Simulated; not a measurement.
## Worked example: self-consistent single point of LaB₆ (Pm-3m, 7 atoms in the cell) in the unnamed code

Method: PBE, PAW files (plane waves; the unnamed code).

This input was run:

Unnamed-code input:
```yaml
crystal:
  lattice:
    - [4.14752000, 0.00000000, 0.00000000]
    - [0.00000000, 4.14752000, 0.00000000]
    - [0.00000000, 0.00000000, 4.14752000]
  atoms:
    - { symbol: La, position: [0.00000000, 0.00000000, 0.00000000] }
    - { symbol: B, position: [0.80100000, 0.50000000, 0.50000000] }
    - { symbol: B, position: [0.50000000, 0.19900000, 0.50000000] }
    - { symbol: B, position: [0.50000000, 0.80100000, 0.50000000] }
    - { symbol: B, position: [0.19900000, 0.50000000, 0.50000000] }
    - { symbol: B, position: [0.50000000, 0.50000000, 0.80100000] }
    - { symbol: B, position: [0.50000000, 0.50000000, 0.19900000] }
basis:
  ecutwfc: 420.0
kpoints:
  mp_grid:
    grid: [8, 8, 8]
hamiltonian:
  xc: pbe
  pseudopotentials:
    paw: { folder: ./paw }
    kind: paw
scf:
  occupations:
    method: fermi_dirac
    width: 0.1
output:
  forces: true
  eigenvalues: true
  stress: true
```

The program printed (abridged):

```
WARN dft: RAYON_NUM_THREADS=1 ignored (pool sized by the plan → 1); use --threads N
Pseudopotentials: kind: paw
Pseudopotential: La, paw, valence charge 11
Pseudopotential: B, paw, valence charge 3
Crystal: 7 atoms, lattice volume = 71.345 Å³
Basis set: ecut = 420 eV, 1365 PW (Γ), exchange–correlation on 60×60×60 points (8 copies of the dense FFT grid, shifted against one another)
Bands: 22, of which v1, the nominal top of the filled ones, is band 15 counted from 1 (14 counted from 0)
Symmetry: 48 space group operations
Space group: Pm-3m (ITA 221), of the structure as read, at distance tolerance 4.1e-5 Å
k-points: 35 of 512
Initial density: superposition of atomic densities (chi_scale 0.1, normalization cell, long waves kept (reshape's long-wave potential 0.00 eV rms))
Initial wavefunctions: pseudopotential atomic-orbital guess
Eigensolver: davidson
Functional: x = pbe(κ = 0.804, μ = 0.2195149727645171), c = pbe(β = 0.06672455060314922)
SCF iter   1: F=—  HF=-7192.112126 eV  |F-HF|=—  |Δ(HF+E_count)|=         —  Δρ=7.18e-2  dr2=7.37e0  ethr=3.10e-3  ⟨swp⟩=5.3  Hψ=3771  notcnv=0
all-band conjugate gradients solve this SCF's bands
preconditioner: auto → Kerker (q_TF=auto, 2.348 Å⁻¹)
SCF iter   2: F=—  HF=-7190.554957 eV  |F-HF|=—  |Δ(HF+E_count)|=    1.56e0  Δρ=4.10e-2  dr2=2.61e0  ethr=3.10e-3  ⟨swp⟩=3.5  Hψ=1773  notcnv=0  defer=20
SCF iter   3: F=—  HF=-7189.740251 eV  |F-HF|=—  |Δ(HF+E_count)|=   8.15e-1  Δρ=6.19e-3  dr2=2.26e-2  ethr=3.10e-3  ⟨swp⟩=4.1  Hψ=1911  notcnv=0  defer=11
SCF iter   4: F=—  HF=-7189.743251 eV  |F-HF|=—  |Δ(HF+E_count)|=   3.00e-3  Δρ=3.12e-3  dr2=1.36e-2  ethr=7.79e-5  ⟨swp⟩=3.1  Hψ=1905  notcnv=0
SCF iter   5: F=—  HF=-7189.740014 eV  |F-HF|=—  |Δ(HF+E_count)|=   3.24e-3  Δρ=1.12e-3  dr2=1.42e-3  ethr=4.68e-5  ⟨swp⟩=2.9  Hψ=1392  notcnv=0
SCF iter   6: F=—  HF=-7189.739960 eV  |F-HF|=—  |Δ(HF+E_count)|=   5.41e-5  Δρ=1.52e-4  dr2=1.52e-5  ethr=4.88e-6  ⟨swp⟩=2.4  Hψ=1484  notcnv=0
SCF iter   7: F=—  HF=-7189.739908 eV  |F-HF|=—  |Δ(HF+E_count)|=   5.19e-5  Δρ=3.52e-5  dr2=1.68e-6  ethr=5.25e-8  ⟨swp⟩=2.0  Hψ=1218  notcnv=0
SCF iter   8: F=-7189.739908 eV  HF=-7189.739908 eV  |F-HF|=1.28e-8  |Δ(HF+E_count)|=   6.69e-8  Δρ=5.26e-6  dr2=3.28e-8  ethr=3.45e-10  ⟨swp⟩=5.7  Hψ=4582  notcnv=0
SCF 1 converged in 8 iterations: F = -7189.739908 eV  dr2 = 3.28e-8
SCF converged after 8 iterations
Free energy (F): -7189.739908 eV
Harris-Foulkes:  -7189.739908 eV  (|F-HF|=1.28e-8)
Internal energy: -7189.713886 eV  (E = F + TS)
E sigma→0 (E₀):  -7189.726897 eV
Entropy (-TS):   -0.026022 eV (-3.717 meV/atom)
Fermi energy:    12.093729 eV
--- Per-component energies (eV) ---
  E_band       = 48.968743
  E_kinetic    = 489.093919
  E_local      = -348.349486  (includes V_loc(G=0)·N_el)
  E_nonlocal   = 136.210553
  E_hartree    = 121.212966
  E_xc         = -342.267719
  E_vxc        = -379.959559  (∫ρ·V_xc dr)
  E_paw        = -5887.183327  (= ΣΔE_a)
  E_vpaw       = -90.451882  (= ΣTr[D̂ρ^β])
  E_aug_tail   = 0.000036  (compensation charges beyond the density's cutoff)
  E_ewald      = -1358.430829
  E_smearing   = -0.026022  (= −TS)
  E_closure    = -0.000000  (closes the sum)
  Σ components = -7189.739908   (vs F -7189.739908, Δ=0.00e0)
--- Forces (eV/Å), atoms counted from 1 ---
  atom   1  La    -0.00000000    -0.00000000     0.00000000
  atom   2  B     -0.19753883    -0.00000000     0.00000000
  atom   3  B     -0.00000000     0.19753883     0.00000000
  atom   4  B      0.00000000    -0.19753883    -0.00000000
  atom   5  B      0.19753883     0.00000000     0.00000000
  atom   6  B     -0.00000000    -0.00000000    -0.19753883
  atom   7  B     -0.00000000    -0.00000000     0.19753883
  max |Σ_I F_I| component: 3.45e-16 eV/Å
--- Stress (GPa, compression-positive) ---
        0.775070       0.000000       0.000000
       -0.000000       0.775070       0.000000
       -0.000000       0.000000       0.775070
  P = ⅓ Tr σ = 0.7751 GPa (7.751 kbar)
  The stress holds the Pulay correction. Without it, at fixed plane waves, as pw.x and ABINIT print it: P = 0.6172 GPa
--- Band table (eV; the first three rows and the last of 35) ---
  k-point 0: bands = ["-20.8801", "-4.6106", "-4.6106", "-4.6106", "-3.3674", "4.2386", "4.6316", "4.6316", "4.6316", "5.1485", "5.1485", "10.3175", "10.3175", "10.3175", "12.3309", "12.3309", "12.3309", "13.6636", "13.6636", "13.9466", "14.1232", "14.1232"]
  k-point 1: bands = ["-20.8764", "-4.7760", "-4.5985", "-4.5985", "-3.1921", "3.4219", "4.6227", "4.6227", "4.7314", "5.2102", "6.0899", "9.8879", "9.8879", "10.3674", "11.6553", "12.8065", "12.8065", "13.6915", "13.9674", "13.9680", "14.1419", "14.1419"]
  k-point 2: bands = ["-20.8675", "-5.0805", "-4.5690", "-4.5690", "-2.8467", "2.4620", "4.5960", "4.5960", "4.9841", "5.3736", "7.3771", "9.2555", "9.2555", "10.4956", "10.6728", "13.4125", "13.4125", "13.6976", "14.0400", "14.1411", "14.1955", "14.1955"]
  k-point 34: bands = ["-20.8075", "-4.8960", "-4.8960", "-4.8960", "-2.4972", "2.1090", "2.1090", "2.1090", "7.4465", "7.4465", "7.4465", "9.7568", "9.7568", "9.7568", "13.6020", "13.8676", "13.8676", "13.8676", "13.8867", "13.8867", "13.8867", "16.5344"]
```

The run converged in 8 iterations.

The starting cell has typed, rounded lattice constants, without a prior relaxation at this level. Its lattice was rescaled by up to half a per cent. The unnamed code's pressure includes its estimate of the finite-basis (Pulay) stress.
